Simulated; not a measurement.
Take CdF2 in the fluorite structure (space group Fm-3m, No. 225; a = 5.4815 Å) as the base. Axes: x, y, z lie along the cube axes.

The values are results of PBE (PAW; 420 eV plane waves; no spin-orbit coupling), not measurements.

One thing is altered: uniaxial strain ε_zz = −1.00 %, all other strain components held at zero, atoms relaxed at fixed cell.

Problem. Predict the stress tensor and what it implies for the stiffness.

Solution. Stress of the strained cell less that of the base (GPa, compression positive):
```
   0.60    0.00    0.00
   0.00    0.60    0.00
   0.00    0.00    1.67
```

Then −Δσ_ii/ε with ε = -0.0100 gives relaxed-ion elastic constants: C33 ≈ 167 GPa, C13 ≈ 60 GPa and C23 ≈ 60 GPa.

Whether these cells are dynamically stable was not tested.
